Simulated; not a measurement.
## AlN under a change: uniaxial strain ε_xx = +3.00 %

The parent structure is AlN in the wurtzite structure (space group P6_3mc, No. 186; a = 3.130 Å, c = 5.018 Å). Axes: x lies along a and z along c of the hexagonal cell.

Now apply this change: the cell is stretched by 3.00 % along x with no lateral relaxation, atoms relaxed at fixed cell.

All numbers come from DFT with PBE, PAW potentials and a 420 eV plane-wave cutoff, no spin-orbit coupling. Γ-centred 12×12×7 mesh, Fermi–Dirac width 0.05 eV.

```csv
quantity,base,changed,shift
space group,P6_3mc (No. 186),Cmc2_1 (No. 36),–
shortest interatomic distance,1.902 Å,1.917 Å,+0.0144 Å
energy relative to the base (free energy F),0 meV/atom,+11 meV/atom,+11 meV/atom
band gap,4.03 eV,3.70 eV,-0.33 eV
gap character,direct at Γ,direct at Γ,–
electron mass,–,0.28 mₑ (at Γ),–
"valence-band top at Γ (three highest levels, from the VBM)","0.00, -0.20, -0.20 eV","0.00, -0.22, -0.38 eV",–
largest internal atomic displacement,–,0.016 Å,–
"stress (xx, yy, zz, yz, xz, xy; compression positive)",–,"(-10.40, -3.57, -2.76, 0.00, 0.00, 0.00) GPa",–
```

Final structure:

```
AlN
1.0
    3.22414     0.00000     0.00000
   -1.61207     2.71086     0.00000
    0.00000     0.00000     5.01801
Al N
2 2
Direct
  0.33263   0.66527   0.99907
  0.66737   0.33473   0.49907
  0.33054   0.66108   0.38293
  0.66946   0.33892   0.88293
```

Cost of the whole job for the changed cell (relaxation, final SCF and bands): very roughly 40 core-seconds.

Effective masses come from finite differences of ±0.01 Å⁻¹. Stability against distortions was not tested. Labels are those of the standard path for the cell's own space group.
